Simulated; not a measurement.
Starting structure for W on the 1x1 (110) surface of zinc-blende InP (cut with top plane In + P), one in a 2x1 cell, started at the site 'hollow In-In-P-P'.

Host crystal: zinc-blende InP, with a band gap (PBE, scalar-relativistic without spin-orbit coupling).

```yaml
crystal:
  lattice:
    - [8.42871, 0.00000, 0.00000]
    - [0.00000, 5.96000, 0.00000]
    - [0.00000, 0.00000, 27.50000]
  atoms:
    - { symbol: In, position: [0.25000, 0.55028, 0.36260] }
    - { symbol: In, position: [0.75000, 0.55028, 0.36260] }
    - { symbol: P, position: [0.00000, 0.76054, 0.33871] }
    - { symbol: P, position: [0.50000, 0.76054, 0.33871] }
    - { symbol: In, position: [0.00000, 0.97719, 0.42064] }
    - { symbol: In, position: [0.50000, 0.97719, 0.42064] }
    - { symbol: P, position: [0.25000, 0.22817, 0.42353] }
    - { symbol: P, position: [0.75000, 0.22817, 0.42353] }
    - { symbol: In, position: [0.25000, 0.48180, 0.50000] }
    - { symbol: In, position: [0.75000, 0.48180, 0.50000] }
    - { symbol: P, position: [0.00000, 0.73588, 0.50000] }
    - { symbol: P, position: [0.50000, 0.73588, 0.50000] }
    - { symbol: In, position: [0.00000, 0.97718, 0.57935] }
    - { symbol: In, position: [0.50000, 0.97718, 0.57935] }
    - { symbol: P, position: [0.25000, 0.22815, 0.57648] }
    - { symbol: P, position: [0.75000, 0.22815, 0.57648] }
    - { symbol: In, position: [0.25000, 0.55027, 0.63740] }
    - { symbol: In, position: [0.75000, 0.55027, 0.63740] }
    - { symbol: P, position: [0.00000, 0.76053, 0.66129] }
    - { symbol: P, position: [0.50000, 0.76053, 0.66129] }
    - { symbol: W, position: [0.50000, 0.23454, 0.68965] }
```

Method: PBE (plane waves to 420 eV, PAW).

Model: 21-atom slab, 8.9 Å thick at the start under the adsorbate (thin: gaps and levels are the slab's own), 3x4x1 mesh, Fermi-Dirac 0.01 eV, dipole correction, 8 atoms held, the rest relaxed; held to the start's symmetry, so lower structures may exist; spin-polarised, no spin-orbit, no U, no dispersion correction. Held atoms (counted from 1): 1, 2, 3, 4, 5, 6, 7, 8.

**Question.** Which atoms move most when this structure relaxes, how far, and what energy is gained?

**Answer.** the energy falls by 3.75 eV; the adsorbate ended below the top plane of the host. The run ends with a moment of 0.0 μB a cell. At the end it is bonded to 4 In + 3 P. In PBE it is, or lies within 0.03 eV of, the lowest of the starts that converged. Moves over a fifth of the largest (Å, atoms counted from 1):

| atom | Δx | Δy | Δz |
|---|---|---|---|
| P20 | 0.00 | 1.87 | 0.68 |
| W21 | 0.00 | 0.47 | -1.74 |
| In14 | 0.00 | -0.83 | 0.23 |
| In17 | 0.00 | 0.13 | 0.58 |
| In18 | 0.00 | 0.13 | 0.58 |

Path of the relaxation:

```
step  E − E_final (eV)
----  ----------------
1                3.746
4                2.506
7                1.505
10               0.809
12               0.573
15               0.118
18               0.014
21               0.000
```
